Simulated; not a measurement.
Start of a relaxation of PtSe2 on MoSe2 (MoSe2 trigonal-prismatic (1H); PtSe2 octahedral (1T); layers strained to one cell):

```xyz
21
Lattice="6.5646 0.0000 0.0000 -3.2823 5.6851 0.0000 0.0000 0.0000 27.1600" Properties=species:S:1:pos:R:3 pbc="T T T"
Se     1.6411     0.9475     9.0000
Se     0.0000     3.7901     9.0000
Se     4.9234     0.9475     9.0000
Se     3.2823     3.7901     9.0000
Mo     0.0000     1.8950    10.6700
Mo    -1.6411     4.7376    10.6700
Mo     3.2823     1.8950    10.6700
Mo     1.6411     4.7376    10.6700
Se     1.6411     0.9475    12.3400
Se     0.0000     3.7901    12.3400
Se     4.9234     0.9475    12.3400
Se     3.2823     3.7901    12.3400
Se     1.0941     5.6851    15.5400
Se    -2.1882     3.7901    15.5400
Se     1.0941     1.8950    15.5400
Pt    -1.0941     5.6851    16.8500
Pt     2.1882     3.7901    16.8500
Pt    -1.0941     1.8950    16.8500
Se     3.2823     1.8950    18.1600
Se     3.2823     5.6851    18.1600
Se     0.0000     3.7901    18.1600
```

Calculation: PBE+D3(BJ) (plane waves to 420 eV, PAW). Spin–orbit coupling is left out; the runs are not spin-polarised. Its k-point mesh 6×6×1, Fermi–Dirac width 0.01 eV. A dipole correction is on.

Held fixed: the whole cell; free forces relaxed under 0.012 eV/Å.

Problem. What does it relax into, and how much energy is released?

Solution. The energy falls by 0.045 eV, and the end has space group P3, which the start had and the run cannot lower; the largest move of an atom within the cell is 0.053 Å (Se21).

```xyz
21
Lattice="6.5646 0.0000 0.0000 -3.2823 5.6851 0.0000 0.0000 0.0000 27.1600" Properties=species:S:1:pos:R:3 pbc="T T T"
Se     1.6444     0.9399     9.0083
Se     0.0000     3.7901     9.0076
Se     4.9284     0.9541     9.0083
Se     3.2741     3.7910     9.0083
Mo     0.0100     1.8982    10.6834
Mo    -1.6434     4.7273    10.6834
Mo     3.2823     1.8950    10.6809
Mo     1.6334     4.7446    10.6834
Se     1.6495     0.9318    12.3518
Se     0.0000     3.7901    12.3692
Se     4.9328     0.9626    12.3518
Se     3.2645     3.7907    12.3518
Se     1.0893     5.6762    15.5596
Se    -2.1781     3.7903    15.5596
Se     1.0888     1.9036    15.5596
Pt    -1.0945     5.6867    16.8304
Pt     2.1898     3.7896    16.8304
Pt    -1.0953     1.8939    16.8304
Se     3.2823     1.8950    18.1130
Se     3.2823     5.6851    18.1123
Se     0.0000     3.7901    18.1068
```
